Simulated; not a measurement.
Base system: InP in the zinc blende structure (space group F-43m, No. 216; a = 5.907 Å).

The other end (x = 1) is InAs in the zinc blende structure (space group F-43m, No. 216): 28.50 Å³/atom, gap 0.08 eV.

All numbers come from r2SCAN, scalar-relativistic without spin-orbit coupling.

Base values:

The valence-band top at Γ is 0.00, 0.00, 0.00 eV and the band gap is 1.03 eV.

The change: a fraction x = 0.25 of the P sites is given to As, ordered in a cell of 8 atoms (starting symmetry P-4m2) and fully relaxed.

Tabulated Pauling electronegativity and covalent radius: P 2.19, 1.07 Å; As 2.18, 1.19 Å.

Starting cell:

```yaml
crystal:
  lattice:
    - [0.00000, -2.97943, -2.97943]
    - [0.00000, -2.97943, 2.97943]
    - [-11.91772, 0.00000, 0.00000]
  atoms:
    - { symbol: P, position: [0.50000, 0.00000, 0.62500] }
    - { symbol: P, position: [0.00000, 0.50000, 0.37500] }
    - { symbol: As, position: [0.50000, 0.00000, 0.12500] }
    - { symbol: P, position: [0.00000, 0.50000, 0.87500] }
    - { symbol: In, position: [0.00000, 0.00000, 0.00000] }
    - { symbol: In, position: [0.50000, 0.50000, 0.75000] }
    - { symbol: In, position: [0.00000, 0.00000, 0.50000] }
    - { symbol: In, position: [0.50000, 0.50000, 0.25000] }
```

Predict the new deviation of the volume from the linear, valence-band top at Γ, band gap and mean first-shell distances.

The deviation of the volume from the linear (Vegard-type) interpolation amounts to -0.1 %; the valence-band top at Γ (three highest levels, from the VBM) goes from 0.00, 0.00, 0.00 eV to 0.00, 0.00, -0.03 eV; the band gap drops by 0.27 eV to 0.76 eV; the mean first-shell distances is P–In 2.565 Å (end compound 2.558 Å), As–In 2.622 Å (end compound 2.645 Å).

Each cell is one ordered arrangement of few atoms, which overstates ordering effects compared with a random alloy. Stability against distortions was not tested. A zero or small gap of InAs can be the functional's error rather than a property of the material.
